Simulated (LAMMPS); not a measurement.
Molecular dynamics of a melt made from Mo (bcc), 250 atoms, at 3620 K and 0 GPa, brought to that temperature within a few picoseconds.

Level of theory: MD with a machine-learned potential, pair style snap, file Mo_Zuo_JPCA2020.quadratic.snap, run in LAMMPS.

Problem. Estimate the enthalpy per atom, the volume per atom, the most common Mo-Mo-Mo angle for this model.

Solution. enthalpy per atom: -10.64 ± 0.01 eV; volume per atom: 25.75 ± 0.03 Å³; most common Mo-Mo-Mo angle: in the 3° bin centred on 106.5° (mean of all 107°).

These values show a failure of the potential, not the properties of liquid molybdenum, which is a dense metal with many more neighbours per atom. Here the melt turned into an open network with about four neighbours per atom, in which the atoms hardly diffuse. The model even puts its potential energy (-11.10 eV per atom) below that of the bcc crystal at 0 K (-10.85 eV per atom).

Caution: the enthalpy still drifts during the constant-pressure average, so the state isn't in equilibrium.
